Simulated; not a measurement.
# OH on the (0001) surface of wurtzite GaN (2x2 with 3 H on 4 top atoms; a constructed slab, bottom: 3 H on 4 bottom sites), one in a cell of 36 Å², started at the site 'hollow H-H-H'

Host crystal: wurtzite GaN, with a band gap (PBE, scalar-relativistic without spin-orbit coupling).

These are r2SCAN, at the PBE geometry (plane waves to 500 eV, PAW) values and carry that method's errors.

Set-up: 48 atoms, 13.8 Å thick at the start with caps and adatoms under the adsorbate (thin: gaps and levels are the slab's own); mesh 4x4x1; 0.01 eV smearing; dipole correction on; single point; no symmetry held, on the structure that PBE left; spin-polarised, ending with about 1.0 μB a cell; orders that need a larger cell were not tried, no spin-orbit, no U, no dispersion correction. The program's check for a lower electronic state was not made. At the end it is bonded to Ga. In PBE it is, or lies within 0.03 eV of, the lowest of the starts that converged; the order may differ at this level.

```yaml
energy of the end state, in which the adsorbate took H from the surface, giving H2O, against H2O(g) − ½ H2(g) at the same level: 0.83 kcal/mol
gap_of_the_slab_on_its_k_mesh: 0.60 eV
highest_filled_level_below_the_top_vacuum_level: 4.08 eV
change_of_the_step_from_the_bottom_to_the_top_vacuum_level_against_the_clean_slab: -1.33 eV
magnetic_moment_of_the_cell: 1.00 μB
caution: the clean host was not checked against rearrangement in a larger or rattled cell
note: in the relaxation the adsorbate left its starting site by 3.5 Å
```

A negative adsorption energy means that the adsorbate is more stable on the surface than in its reference.
